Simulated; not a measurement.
Take Ge in the diamond structure (space group Fd-3m, No. 227) as the base.

```
CELL_PARAMETERS angstrom
      0.00000     2.88084     2.88084
      2.88084     0.00000     2.88084
      2.88084     2.88084     0.00000
ATOMIC_POSITIONS crystal
  Ge 0.00000 0.00000 0.00000
  Ge 0.25000 0.25000 0.25000
```

The values are results of PBE (PAW, spin-orbit coupling left out), not measurements.

For the base:

| Property | Result |
|---|---|
| Lattice parameter a | 5.762 Å |
| Band gap | 0 eV (PBE closes it at Γ; real germanium is a semiconductor with its lowest conduction valley at L) |

The change: a hydrostatic pressure of 4.5 GPa.

Question: The pressure opens a gap in PBE. Estimate the valley order under pressure at this level.

Answer: The valley order (the lowest conduction-band minima on the path, energy above the VBM, named in the base's zone) amounts to Γ 0.13 eV; L along ⟨111⟩ 0.21 eV; a point along ⟨100⟩, about 0.9 Å⁻¹ from Γ 0.55 eV. That Γ lies below L is PBE's result: it sets the Γ valley of germanium too low.

Question: What happens to the lattice parameter a?

Answer: The lattice parameter a shrinks by 0.125 Å to 5.637 Å.

The levels and masses belong to the bands next to the band gap. Load acts through the strain it causes; cell and atoms are relaxed under it. Stability against distortions was not tested. Germanium turns to the denser β-tin phase only at higher pressure than this; that phase was not computed.
